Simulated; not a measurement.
Start of a relaxation of (In,Cd)(Sb,Te) alloy cell Cd3InSbTe3 (zinc blende start), prepared with a machine-learned potential:

```
CELL_PARAMETERS angstrom
     -6.62755     6.62752     6.62753
      6.62771    -6.62796     6.62813
      6.62747     6.62788    -6.62796
ATOMIC_POSITIONS crystal
  Cd 0.00017 0.24958 0.74870
  Cd 0.99577 0.49610 0.49840
  Cd 0.99310 0.75129 0.24864
  In 0.25500 0.00910 0.75422
  Cd 0.00693 0.00347 0.00495
  Cd 0.24787 0.24930 0.49473
  In 0.24849 0.48895 0.24520
  In 0.50045 0.74833 0.75041
  Cd 0.25693 0.75806 0.01046
  Cd 0.49952 0.00134 0.49217
  Cd 0.49788 0.24446 0.24974
  Cd 0.75158 0.50138 0.74981
  Cd 0.50711 0.50596 0.00835
  Cd 0.75126 0.74786 0.49207
  Cd 0.74325 0.99387 0.25330
  In 0.74238 0.25027 0.99725
  Te 0.24893 0.49904 0.99701
  Te 0.24682 0.74601 0.75013
  Te 0.25012 0.00036 0.49842
  Sb 0.49912 0.24920 0.99972
  Sb 0.24899 0.24919 0.25021
  Te 0.50019 0.49697 0.74894
  Te 0.50463 0.75464 0.50173
  Te 0.75324 0.99928 0.00257
  Sb 0.49996 0.99976 0.24937
  Te 0.75072 0.25073 0.74752
  Te 0.75007 0.50039 0.50076
  Te 0.99941 0.74948 0.99949
  Sb 0.75064 0.75002 0.25027
  Te 0.99840 0.00108 0.75052
  Te 0.00090 0.25058 0.50084
  Te 0.00019 0.50394 0.25409
```

Calculation: PBE (plane waves to 420 eV, PAW). Spin–orbit coupling is left out. Its k-point mesh 3×3×3, Fermi–Dirac width 0.01 eV.

Held fixed: nothing of the cell; free forces relaxed under 0.03 eV/Å.

### Question
What does it relax into, and how much energy is released?

### Answer
The energy falls by 0.203 eV, and the end has space group P1.

```
CELL_PARAMETERS angstrom
     -6.64732     6.64431     6.64482
      6.64718    -6.64293     6.64331
      6.65945     6.65507    -6.64344
ATOMIC_POSITIONS crystal
  Cd 0.00391 0.24901 0.75251
  Cd 0.99334 0.49211 0.49586
  Cd 0.98895 0.75212 0.24622
  In 0.26215 0.01257 0.75775
  Cd 0.01206 0.00560 0.00556
  Cd 0.24510 0.25214 0.49379
  In 0.24513 0.47907 0.24437
  In 0.49738 0.74819 0.74561
  Cd 0.26143 0.76503 0.02042
  Cd 0.49645 0.00117 0.48868
  Cd 0.50093 0.24537 0.25066
  Cd 0.75281 0.50441 0.75155
  Cd 0.50988 0.51036 0.01176
  Cd 0.75332 0.74396 0.48532
  Cd 0.74225 0.99415 0.25634
  In 0.73506 0.24579 0.99147
  Te 0.24841 0.50105 0.00219
  Te 0.24712 0.74808 0.74822
  Te 0.24922 0.00032 0.50131
  Sb 0.50011 0.25929 0.00758
  Sb 0.25491 0.24257 0.25206
  Te 0.49821 0.50224 0.75106
  Te 0.49707 0.74721 0.49650
  Te 0.74970 0.99853 0.99544
  Sb 0.50465 0.00621 0.25338
  Te 0.75048 0.24877 0.74939
  Te 0.75151 0.50064 0.50255
  Te 0.99974 0.74897 0.99847
  Sb 0.75026 0.75296 0.24796
  Te 0.00098 0.99529 0.74744
  Te 0.00026 0.25080 0.50389
  Te 0.99720 0.49603 0.24467
```
